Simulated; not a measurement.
# By hand: energy of one form of Se over another

This concerns the energy of one form of Se over another. The value is E(A) − E(B), in meV per atom.

A: Se (R-3), 6 atoms in the cell.
```
CELL_PARAMETERS angstrom
      0.00000     0.00000     4.43077
     -5.43369    -3.13715    -1.47692
      5.43369    -3.13715    -1.47692
ATOMIC_POSITIONS crystal
  Se 0.91587 0.61216 0.74685
  Se 0.16902 0.25315 0.86531
  Se 0.30371 0.13469 0.38784
  Se 0.08413 0.38784 0.25315
  Se 0.83098 0.74685 0.13469
  Se 0.69629 0.86531 0.61216
```

B: Se (P3₁21), 3 atoms in the cell.
```
CELL_PARAMETERS angstrom
      4.06799     0.00000     0.00000
     -2.03399     3.52298     0.00000
      0.00000     0.00000     5.12941
ATOMIC_POSITIONS crystal
  Se 0.24722 0.00000 0.33333
  Se 0.00000 0.24722 0.66667
  Se 0.75278 0.75278 0.00000
```

Setting: static, neutral cells (PAW) whose structures rest at the PBE+D3(BJ) level. The program runs with its default PAW set. Other levels take these structures. The lattices are those relaxed with PBE+D3(BJ), so at other levels the solids can be strained, which adds to the spread.

Total energies of the cells in eV, at zero smearing width. They compare only within one column; the weights balance every element.

```tsv
cell	atoms	weight	PBE+D3(BJ)	PBEsol
A: Se (R-3)	6	+1	-32816.17964	-32545.02074
B: Se (P3₁21)	3	−2	-16408.21898	-16272.61942
```

PBE+D3(BJ): (-32816.17964) − 2 × (-16408.21898) = 0.258 eV; dividing by 6 atoms gives 43 meV/atom.

PBEsol: (-32545.02074) − 2 × (-16272.61942) = 0.218 eV; dividing by 6 atoms gives 36 meV/atom.

What follows from the PBE+D3(BJ) value: Against the thermal energy at 300 K, k_BT = 25.9 meV, the difference of 43.1 meV per atom is 1.7 k_BT. To turn the order at 1000 K, where k_BT = 86.2 meV, the higher one would need 0.50 k_B per atom more entropy.
